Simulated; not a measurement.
wurtzite AlN, (0001) cell, strained to GaN +1.0% (held in plane at the lattice of GaN strained by +1 %): strain +3.84 and +3.84 % in plane, -2.39 % along the normal after relaxing.

```yaml
crystal:
  lattice:
    - [3.25032, 0.00000, 0.00000]
    - [-1.62516, 2.81486, 0.00000]
    - [0.00000, 0.00000, 4.89855]
  atoms:
    - { symbol: Al, position: [0.33333, 0.66667, 0.99181] }
    - { symbol: N, position: [0.33333, 0.66667, 0.38419] }
    - { symbol: Al, position: [0.66667, 0.33333, 0.49181] }
    - { symbol: N, position: [0.66667, 0.33333, 0.88419] }
```

Levels used, each named beside its values: PBE (plane waves to 420 eV, PAW); r2SCAN (plane waves to 500 eV, PAW); PBE with spin-orbit coupling (plane waves to 420 eV, PAW); HSE06 (plane waves to 420 eV, PAW); HSE06 with spin-orbit coupling (plane waves to 420 eV, PAW). Geometries and values that name no level are of the first. Values not marked SOC have no spin–orbit coupling; PBE gaps are too small against experiment. Its k-point mesh 12×12×6, Fermi–Dirac width 0.01 eV. HSE06 ran on meshes of its own (9×9×4, 6×6×4); its edges and gaps are taken over the mesh and over extra points off it, mostly where PBE has its edges.

All levels ran on one geometry.

```json
[
 {"level": "PBE", "mesh": "12×12×6", "gap (eV)": "3.29", "valence edge over the mean potential (eV)": "3.61", "conduction edge (eV)": "6.90"},
 {"level": "r2SCAN", "mesh": "12×12×6", "gap (eV)": "3.89", "valence edge over the mean potential (eV)": "3.37", "conduction edge (eV)": "7.26"},
 {"level": "HSE06", "mesh": "9×9×4", "gap (eV)": "?", "valence edge over the mean potential (eV)": "?", "conduction edge (eV)": "?"},
 {"level": "PBE+SOC", "mesh": "12×12×6", "gap (eV)": "3.29", "valence edge over the mean potential (eV)": "3.61", "conduction edge (eV)": "6.90"},
 {"level": "HSE06+SOC", "mesh": "6×6×4", "gap (eV)": "?", "valence edge over the mean potential (eV)": "?", "conduction edge (eV)": "?"}
]
```

Task: Some entries are withheld; supply them.

Result: 
- HSE06, gap (eV): 4.59
- HSE06, valence edge over the mean potential (eV): 2.71
- HSE06, conduction edge (eV): 7.30
- HSE06+SOC, gap (eV): 4.58
- HSE06+SOC, valence edge over the mean potential (eV): 2.72
- HSE06+SOC, conduction edge (eV): 7.30
